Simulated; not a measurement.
The reference is MgO in the rock salt structure (space group Fm-3m, No. 225).

```
CELL_PARAMETERS angstrom
      0.00000     2.12687     2.12687
      2.12687     0.00000     2.12687
      2.12687     2.12687     0.00000
ATOMIC_POSITIONS crystal
  Mg 0.00000 0.00000 0.00000
  O  0.50000 0.50000 0.50000
```

Cartesian axes are those of the cell as printed.

Level of theory: PBE, scalar-relativistic without spin-orbit coupling.

For the base:

The pressure is 0.01 GPa.

It is then changed as follows: biaxial strain +3.00 %, plane normal [001], relaxed out of plane (Cartesian); in-plane vectors clamped, the third vector and the atoms free.

Question: Estimate the effect on the pressure.

Answer: The pressure (mean of the normal stresses, compression positive) falls by 4.90 GPa to -4.89 GPa.

Question: How does this affect the ratio −ε⊥/ε∥?

Answer: The ratio −ε⊥/ε∥ amounts to 0.62.

No phonon test of stability was made.
